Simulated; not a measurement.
Starting geometry of a relaxation of a model of amorphous W₂₀Si₁₀N₂₀, as a machine-learned potential (CHGNet) left it. It is a model cell: composition and starting density were chosen by hand, and all elements were melted together. Formal charges leave 100 electrons over.

```
W2N2Si
1.0
    8.45689     0.00000     0.00000
    0.00000     8.45689     0.00000
    0.00000     0.00000     8.45689
W Si N
20 10 20
Direct
  0.51105   0.61222   0.94049
  0.74659   0.27361   0.53621
  0.80255   0.72469   0.97846
  0.59802   0.85579   0.20785
  0.05850   0.19658   0.42421
  0.39975   0.85964   0.74144
  0.28711   0.01385   0.14948
  0.60968   0.32713   0.83262
  0.95538   0.98989   0.10521
  0.89381   0.95198   0.62454
  0.13785   0.75479   0.92792
  0.38318   0.16856   0.58166
  0.66527   0.54768   0.27082
  0.40037   0.36055   0.13051
  0.25000   0.41648   0.83573
  0.91909   0.39464   0.82613
  0.11064   0.09134   0.83790
  0.33044   0.67792   0.21170
  0.01173   0.51794   0.50155
  0.80838   0.27803   0.16288
  0.60854   0.85088   0.51138
  0.39878   0.13204   0.88130
  0.66168   0.05073   0.99905
  0.17123   0.84009   0.49303
  0.79815   0.04522   0.35301
  0.53401   0.14298   0.31016
  0.36884   0.50553   0.53698
  0.98076   0.52640   0.11675
  0.63044   0.04730   0.71526
  0.86896   0.75824   0.28729
  0.38892   0.60758   0.72467
  0.97077   0.77304   0.48250
  0.96043   0.18206   0.66092
  0.78023   0.50383   0.47626
  0.37202   0.81256   0.99011
  0.06404   0.56382   0.75183
  0.21512   0.35690   0.55976
  0.43958   0.48935   0.33719
  0.16462   0.88163   0.69862
  0.24000   0.65476   0.44424
  0.13527   0.83127   0.17207
  0.62154   0.41121   0.06957
  0.72803   0.55585   0.82567
  0.94118   0.20330   0.97617
  0.20118   0.52996   0.06054
  0.01482   0.38111   0.28484
  0.22854   0.02564   0.41284
  0.24234   0.21904   0.01598
  0.52418   0.36532   0.60170
  0.93512   0.89239   0.86926
```

Computed with PBE, scalar-relativistic without spin-orbit coupling (plane waves to 420 eV, PAW). Sampling: one k-point at (1/4, 1/4, 1/4); Fermi-Dirac width 0.1 eV; no spin polarisation. One k-point is coarse where levels lie close to the Fermi energy, as here: forces can move by some tenths of an eV/Å on a denser mesh. The cell may change its volume and shape.

Neighbours within W-W 3.04 Å, W-Si 2.74 Å, W-N 2.74 Å, Si-Si 2.60 Å, Si-N 2.08 Å, N-N 1.70 Å count as bonded. Two cations that share two anions don't count as bonded, nor two that share one unless they lie closer than W-W 2.95 Å, W-Si 2.66 Å, Si-Si 2.38 Å.

**Question.** What does the relaxation do?

**Answer.** The energy falls by 130 meV/atom in 69 steps, and the largest force component goes from 1.58 to 0.028 eV/Å. The calculation finished and met its thresholds. The volume changes by +2.8 %, to 621.6 Å³ (the energy change holds a step of up to some meV/atom where a fresh plane-wave basis is taken at the new cell). Stress components of up to 0.1 GPa stay. Mean coordination at one set of cut-offs (metal atoms count anions alone where O, N, F or Cl are present): W 3.75 to 3.60, Si 5.70 to 5.20, N 4.40 to 4.30.

**Question.** How do the atoms move (Å, apart from the cell's own change and a common shift)?

**Answer.** 
| atom | dx | dy | dz |
|---|---|---|---|
| Si21 | -1.61 | 0.72 | -0.54 |
| N31 | 0.72 | 0.65 | -0.22 |
| N37 | 0.39 | 0.64 | 0.25 |
| N34 | 0.36 | -0.44 | 0.44 |
| N50 | -0.35 | -0.60 | -0.03 |
| W3 | 0.29 | -0.61 | 0.10 |
| Si28 | 0.37 | -0.10 | 0.51 |
| W7 | -0.22 | -0.39 | -0.36 |
| N38 | 0.31 | 0.44 | 0.04 |
| W13 | 0.29 | -0.22 | 0.38 |
| W9 | -0.06 | -0.01 | -0.50 |
| Si27 | 0.29 | 0.38 | 0.09 |
| N47 | -0.14 | -0.34 | -0.32 |
| Si30 | -0.35 | -0.14 | 0.23 |
| N35 | -0.30 | -0.27 | -0.13 |
| W17 | 0.23 | 0.29 | -0.21 |
| W12 | 0.07 | 0.41 | 0.01 |
| N41 | -0.22 | -0.19 | -0.28 |
| N36 | -0.24 | -0.08 | 0.29 |
| N45 | 0.03 | -0.22 | 0.30 |
| W11 | -0.11 | -0.17 | -0.28 |
| N46 | 0.13 | -0.29 | 0.12 |
| W6 | 0.05 | 0.30 | 0.12 |
| Si23 | 0.13 | 0.28 | 0.03 |
| W5 | -0.03 | -0.29 | -0.02 |
| Si29 | -0.03 | -0.20 | -0.20 |
| W2 | -0.17 | -0.23 | 0.00 |
| Si24 | -0.27 | -0.03 | -0.08 |
| W4 | 0.00 | 0.17 | -0.23 |
| N48 | 0.24 | -0.06 | 0.14 |
| W15 | -0.21 | -0.14 | 0.12 |
| W16 | -0.15 | -0.14 | -0.19 |
| W10 | 0.02 | 0.12 | 0.23 |
| Si25 | 0.06 | -0.05 | -0.24 |
| N42 | -0.07 | 0.17 | 0.17 |
| W20 | 0.10 | 0.12 | -0.18 |
| W8 | -0.17 | 0.03 | 0.16 |
| Si22 | 0.17 | 0.07 | 0.15 |
| W14 | 0.12 | 0.13 | 0.17 |
| W19 | 0.18 | -0.02 | 0.14 |
| N43 | -0.05 | -0.20 | 0.10 |
| N44 | 0.20 | 0.01 | -0.07 |
| N33 | -0.09 | 0.02 | -0.18 |
| W1 | 0.15 | 0.11 | -0.01 |
| N40 | 0.05 | 0.17 | -0.01 |
| N49 | 0.10 | 0.12 | 0.03 |
| N32 | -0.11 | 0.00 | 0.05 |
| N39 | -0.02 | 0.12 | 0.01 |
| W18 | -0.07 | 0.02 | -0.07 |
| Si26 | 0.00 | -0.05 | -0.02 |
